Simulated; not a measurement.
Consider the following.

End structure of a constructed model of the (110) surface of bcc Mo, a layer of Ti in place of the second plane (bottom of the slab: a bare face, its two planes held):

```
CELL_PARAMETERS angstrom
      2.73735     0.00000     0.00000
     -0.91245     2.58080     0.00000
      0.00000     0.00000    27.50000
ATOMIC_POSITIONS crystal
  Mo 0.50000 0.50000 0.29551
  Mo 0.00000 0.00000 0.37678
  Mo 0.50000 0.50000 0.45811
  Mo 0.00000 0.00000 0.53859
  Ti 0.50000 0.50000 0.62105
  Mo 0.00000 0.00000 0.69928
```

Slab: 6 atoms, 11.2 Å thick at the start with caps and adatoms (thin: gaps and levels are the slab's own); k 14x14x1, smearing 0.1 eV, dipole-corrected; 2 atoms held, the rest relaxed; held to the start's symmetry, so lower structures may exist; no spin, no spin-orbit, no U. In PBE it is, or lies within 0.01 eV a 1x1 cell of, the lowest of the 2 structures of its composition computed so far; subsurface sites and larger cells were not tried.

Task: What is the computed work function of the top face (PBE)?

Result: 4.74 eV
